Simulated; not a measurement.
A calculation on Hf2Si (I4/mcm, No. 140, 6 atoms in the cell; start mp-9938) returned lattice constant a 6.559 Å, lattice parameter c 5.168 Å, equilibrium volume per atom 18.53 Å³/atom.

### Question
Which level of theory produced these numbers?
A) PBEsol
B) PBE-D3(BJ)
C) r²SCAN
D) LDA

### Answer
C, r²SCAN

The others give: PBEsol 6.511 Å, 5.143 Å, 18.17 Å³/atom; PBE-D3(BJ) 6.518 Å, 5.143 Å, 18.21 Å³/atom; LDA 6.448 Å, 5.104 Å, 17.69 Å³/atom.

Unless a cell is named, each level is at its own relaxed cell (LDA 17.69, PBE-D3(BJ) 18.21, PBEsol 18.17, r²SCAN 18.53 Å³/atom).

Caveats: the relaxation could not lower the start's symmetry, so the cell can be a saddle point above a distorted one (PBEsol, PBE-D3(BJ), LDA, r²SCAN). The program's density-functional and Hartree–Fock values are scalar-relativistic unless marked +SOC, with PAW data made under PBE.

A start named mp-… is a Materials Project structure, which need not be a measured phase.
